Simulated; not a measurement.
# A computed series for Nb: response to strain

Take Nb in the bcc (W type) structure (space group Im-3m, No. 229; a = 3.3115 Å; relaxed with 0.1 eV smearing) as the base. Axes: x, y, z lie along the cube axes.

Strains are applied to the cell and any free atomic positions relax; under biaxial strain the out-of-plane vector relaxes too.

Computed with DFT with PBE, PAW potentials and a 420 eV plane-wave cutoff, no SOC.

Candidates:
(a) biaxial strain +3.00 %, plane normal [001], relaxed out of plane
(b) biaxial strain +2.00 %, plane normal [001], relaxed out of plane
(c) biaxial strain +2.50 %, plane normal [001], relaxed out of plane

Question: Order them by out-of-plane strain, lowest first.

Answer: (a) biaxial strain +3.00 %, plane normal [001], relaxed out of plane (-3.38 %), (c) biaxial strain +2.50 %, plane normal [001], relaxed out of plane (-2.82 %), (b) biaxial strain +2.00 %, plane normal [001], relaxed out of plane (-2.25 %)

Stability against distortions was not tested. All final runs are without spin polarisation.
